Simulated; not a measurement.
Starting geometry of a relaxation of a model of amorphous Si24O48Al, as a machine-learned potential (CHGNet) left it. It is a model cell: composition and starting density were chosen by hand, and all elements were melted together. Formal charges leave 3 electrons over.

```yaml
crystal:
  lattice:
    - [10.31124, 0.00000, 0.00000]
    - [0.00000, 10.31124, 0.00000]
    - [0.00000, 0.00000, 10.31124]
  atoms:
    - { symbol: Si, position: [0.75571, 0.31055, 0.05835] }
    - { symbol: Si, position: [0.04555, 0.64384, 0.39399] }
    - { symbol: Si, position: [0.57274, 0.91635, 0.04014] }
    - { symbol: Si, position: [0.81794, 0.71764, 0.56026] }
    - { symbol: Si, position: [0.32951, 0.40417, 0.71283] }
    - { symbol: Si, position: [0.70903, 0.98811, 0.53384] }
    - { symbol: Si, position: [0.58103, 0.18536, 0.12954] }
    - { symbol: Si, position: [0.67684, 0.53477, 0.38821] }
    - { symbol: Si, position: [0.06422, 0.97698, 0.00755] }
    - { symbol: Si, position: [0.33121, 0.12905, 0.62661] }
    - { symbol: Si, position: [0.05626, 0.07059, 0.72197] }
    - { symbol: Si, position: [0.85492, 0.30277, 0.77071] }
    - { symbol: Si, position: [0.45838, 0.87775, 0.59606] }
    - { symbol: Si, position: [0.85522, 0.57091, 0.16728] }
    - { symbol: Si, position: [0.25932, 0.75272, 0.39766] }
    - { symbol: Si, position: [0.35099, 0.18955, 0.33190] }
    - { symbol: Si, position: [0.24237, 0.55179, 0.92744] }
    - { symbol: Si, position: [0.29931, 0.78826, 0.09978] }
    - { symbol: Si, position: [0.44208, 0.41198, 0.45506] }
    - { symbol: Si, position: [0.80192, 0.82122, 0.03383] }
    - { symbol: Si, position: [0.07065, 0.15446, 0.25205] }
    - { symbol: Si, position: [0.67666, 0.83703, 0.75527] }
    - { symbol: Si, position: [0.69981, 0.28402, 0.51642] }
    - { symbol: Si, position: [0.07961, 0.47209, 0.80361] }
    - { symbol: O, position: [0.74271, 0.13211, 0.48147] }
    - { symbol: O, position: [0.36187, 0.11670, 0.47160] }
    - { symbol: O, position: [0.95015, 0.64003, 0.52055] }
    - { symbol: O, position: [0.23137, 0.13147, 0.24999] }
    - { symbol: O, position: [0.67595, 0.84763, 0.91695] }
    - { symbol: O, position: [0.28219, 0.63897, 0.05180] }
    - { symbol: O, position: [0.71125, 0.98007, 0.69430] }
    - { symbol: O, position: [0.17612, 0.87518, 0.05630] }
    - { symbol: O, position: [0.13523, 0.43180, 0.95223] }
    - { symbol: O, position: [0.54464, 0.29685, 0.49813] }
    - { symbol: O, position: [0.10589, 0.03136, 0.86661] }
    - { symbol: O, position: [0.59319, 0.33145, 0.06067] }
    - { symbol: O, position: [0.00723, 0.94635, 0.63917] }
    - { symbol: O, position: [0.56920, 0.92809, 0.49041] }
    - { symbol: O, position: [0.53576, 0.78769, 0.70460] }
    - { symbol: O, position: [0.43898, 0.83799, 0.04058] }
    - { symbol: O, position: [0.69294, 0.87472, 0.13927] }
    - { symbol: O, position: [0.36478, 0.48834, 0.84489] }
    - { symbol: O, position: [0.33398, 0.34494, 0.36158] }
    - { symbol: O, position: [0.73035, 0.60173, 0.25701] }
    - { symbol: O, position: [0.84528, 0.67156, 0.04497] }
    - { symbol: O, position: [0.92825, 0.44501, 0.77400] }
    - { symbol: O, position: [0.94740, 0.18402, 0.72863] }
    - { symbol: O, position: [0.03465, 0.09012, 0.10915] }
    - { symbol: O, position: [0.17620, 0.12856, 0.63985] }
    - { symbol: O, position: [0.75752, 0.39990, 0.42094] }
    - { symbol: O, position: [0.09715, 0.80751, 0.40161] }
    - { symbol: O, position: [0.39645, 0.99474, 0.68217] }
    - { symbol: O, position: [0.00866, 0.05944, 0.36290] }
    - { symbol: O, position: [0.74199, 0.18124, 0.15539] }
    - { symbol: O, position: [0.38464, 0.25397, 0.70912] }
    - { symbol: O, position: [0.38863, 0.48011, 0.58635] }
    - { symbol: O, position: [0.17052, 0.39984, 0.69504] }
    - { symbol: O, position: [0.19921, 0.60394, 0.40676] }
    - { symbol: O, position: [0.54898, 0.06921, 0.02203] }
    - { symbol: O, position: [0.34919, 0.79599, 0.51644] }
    - { symbol: O, position: [0.73734, 0.31409, 0.66618] }
    - { symbol: O, position: [0.80076, 0.27183, 0.91415] }
    - { symbol: O, position: [0.69431, 0.64014, 0.50567] }
    - { symbol: O, position: [0.13906, 0.62349, 0.82062] }
    - { symbol: O, position: [0.92228, 0.90464, 0.98665] }
    - { symbol: O, position: [0.52203, 0.51717, 0.36831] }
    - { symbol: O, position: [0.84975, 0.42436, 0.11364] }
    - { symbol: O, position: [0.48558, 0.16476, 0.25099] }
    - { symbol: O, position: [0.98445, 0.60108, 0.25662] }
    - { symbol: O, position: [0.82178, 0.86982, 0.48640] }
    - { symbol: O, position: [0.31681, 0.79071, 0.25773] }
    - { symbol: O, position: [0.79578, 0.73942, 0.71580] }
    - { symbol: Al, position: [0.00088, 0.93883, 0.47252] }
```

Calculation: PBE, scalar-relativistic without spin-orbit coupling (plane waves to 420 eV, PAW). Sampling: the zone centre alone; Fermi-Dirac width 0.02 eV; collinear spin, started from a total moment of 1 μB (at the end a net moment of 0.9 μB). One k-point is coarse where levels lie close to the Fermi energy, as here: forces can move by some tenths of an eV/Å on a denser mesh. The cell may change its shape at fixed volume.

Bonds are counted up to Si-Si 2.60 Å, Si-O 2.00 Å, Si-Al 2.55 Å, O-O 1.58 Å, O-Al 2.24 Å, Al-Al 2.66 Å. Two cations that share two anions don't count as bonded, nor two that share one unless they lie closer than Si-Si 2.38 Å, Si-Al 2.48 Å, Al-Al 2.59 Å.

**Question.** What does the relaxation do?

**Answer.** The energy falls by 13 meV/atom in 22 steps, and the largest force component goes from 1.86 to 0.029 eV/Å. Self-consistency was reached. Stress components of up to 0.9 GPa stay. Mean coordination at one set of cut-offs (metal atoms count anions alone where O, N, F or Cl are present): Si 3.96 to 3.96, O 2.06 to 2.06, Al 4.00 to 4.00. A later run seeded with moments kept them.

**Question.** Which 6 atoms move most, and how (Å, apart from the cell's own change and a common shift)?

**Answer.** 
| atom | dx | dy | dz |
|---|---|---|---|
| O35 | -0.39 | -0.77 | -0.28 |
| O37 | 0.33 | 0.33 | -0.58 |
| O49 | 0.14 | 0.05 | 0.71 |
| O53 | -0.17 | -0.01 | -0.64 |
| O48 | 0.27 | 0.16 | -0.54 |
| O65 | 0.14 | -0.20 | 0.50 |
